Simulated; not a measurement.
The reference is Sn (space group I4_1/amd, No. 141; relaxed with 0.1 eV smearing).

```
Sn
1.0
   -2.97480     2.97480     1.60677
    2.97480    -2.97480     1.60677
    2.97480     2.97480    -1.60677
Sn
2
Cartesian
  0.00000   2.97480   0.80339
  0.00000   0.00000   0.00000
```

Cartesian axes are those of the cell as printed.

Computed with PBE, without spin-orbit coupling, earlier PAW set.

Now apply this change: strain tensor (xx, yy, zz, yz, xz, xy) = (−4.17, −1.79, +1.94, +0.35, −0.64, −0.52) %, atoms relaxed at fixed cell.

**Question.** What happens to the energy relative to the base, largest internal atomic displacement and stress?

**Answer.** The energy increases by 16 meV/atom; the largest internal atomic displacement comes out as 0.090 Å; the stress (xx, yy, zz, yz, xz, xy; compression positive) comes out as (2.9, 3.6, 0.5, -0.1, 0.3, 0.3) GPa.

Whether these cells are dynamically stable was not tested.
